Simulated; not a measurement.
Starting geometry of a relaxation of a model of amorphous Si₂₄O₂₄S₂₄, as a machine-learned potential (CHGNet) left it. It is a model cell: composition and starting density were chosen by hand, and all elements were melted together.

```
OSSi
1.0
   11.30556     0.00000     0.00000
    0.00000    11.30556     0.00000
    0.00000     0.00000    11.30556
Si O S
24 24 24
Cartesian
  8.32177   5.08580   4.32458
  0.68160   9.07035   3.88546
 10.95411   6.33328   5.05146
  2.57839   2.50947   5.18553
  3.61330   3.08438   2.57474
  0.93249   5.89169   7.82952
  7.86561   3.01696   5.70714
  1.99549  10.82173   5.86839
  2.73624   9.66528   8.85979
  6.63821   6.49539  10.34104
  7.94719   0.58753   7.99762
  4.63279   1.50799   8.38860
  2.90633   7.42934   2.89483
  3.53769   6.91492   6.95273
  1.02796   4.09206   3.28087
  9.83870   0.51601  10.76128
  0.51255   1.91294   1.49386
  3.26926   4.15388   7.72092
  5.97438   0.62023   5.66052
  6.55051   3.78751   1.43904
  1.94919   7.40791  10.75571
  7.22080   9.02086   0.77257
  4.78104   7.45367   0.05602
  9.88361  10.40913   2.12690
  1.97093   7.08034   7.41414
 11.19489   5.75757   6.57529
  0.19761   3.47088   2.01980
 10.00106  10.52813   0.50356
  2.06526   8.96593  10.23954
  2.21235   1.12394   5.94075
  4.96263   1.27136   6.79473
  8.97418   3.57287   4.58849
 10.90471   9.25808   2.68428
  1.71434   4.49397   8.17575
  4.02441   3.02869   8.61736
  3.77460   2.41140   4.06014
  6.96453   1.80540   5.07892
  3.13616   3.61863   6.20359
  4.99804   3.67259   1.99930
  4.11997   5.55274   7.69883
  0.20421   7.85685   4.87081
  3.46600   6.76920  10.60585
  9.35428   6.29200   4.74138
  0.39390   5.42391   3.92534
  2.18765   8.86525   3.24744
  1.17951   3.00185   4.49462
  0.86014  10.45455   4.74143
  2.56103   4.33498   2.70160
  2.64134   1.47098   1.59782
  8.35329   7.61550  10.99668
  7.93690   9.67885   2.63543
  6.44034   4.43969  10.65896
  0.22850   6.56139   9.70072
  3.88699   9.96174   5.42712
  1.43446   6.85010   1.42334
  5.00543  10.99910   4.01726
  1.10291  10.01697   7.57327
  3.52884   6.64167   4.88706
  9.40149  10.72949   9.01838
  3.21809   0.35792   9.42582
  4.42587   8.55489   8.01425
  5.31009   9.57920   0.12028
  8.85247   2.49403   7.48493
  0.28894   1.68883  10.68794
  6.79492   4.83577   5.73449
  7.29663  10.49995   6.48950
  7.28873   1.83797   1.61178
  6.39253   1.05426   9.41436
  7.80026   5.31261   2.30938
 10.46271   0.95378   2.86473
  4.84901   7.17323   2.15066
  8.61394   2.18975   0.02725
```

All values below come from PBE, scalar-relativistic without spin-orbit coupling (plane waves to 420 eV, PAW). Sampling: the zone centre alone; Fermi-Dirac width 0.02 eV; no spin polarisation. The cell is held.

Bonds are counted up to Si-Si 2.60 Å, Si-O 1.90 Å, Si-S 2.53 Å, O-O 1.58 Å, O-S 2.05 Å, S-S 2.46 Å. Two cations that share two anions don't count as bonded, nor two that share one unless they lie closer than Si-Si 2.38 Å, Si-S 2.31 Å, S-S 2.25 Å.

Task: What does the relaxation do?

Result: The energy falls by 30 meV/atom in 23 steps, and the largest force component goes from 1.27 to 0.029 eV/Å. The calculation finished and met its thresholds. Stress components of up to 2.5 GPa stay. Mean coordination at one set of cut-offs (metal atoms count anions alone where O, N, F or Cl are present): Si 3.92 to 3.92, O 2.00 to 2.00, S 2.00 to 2.00. A later run seeded with moments lost them.

Task: Which 12 atoms move most, and how (Å, apart from the cell's own change and a common shift)?

Result: 
```csv
atom,dx,dy,dz
S63,0.57,-0.75,-0.56
S68,0.31,0.85,-0.40
S49,0.01,0.63,-0.63
S58,0.59,-0.12,-0.14
S51,0.13,0.58,-0.17
S65,0.11,-0.45,0.39
O45,-0.13,-0.39,0.40
S50,0.11,-0.14,0.49
S60,0.47,-0.13,0.12
S70,0.50,0.02,-0.01
O36,-0.42,-0.18,-0.12
O41,-0.41,0.04,0.17
```
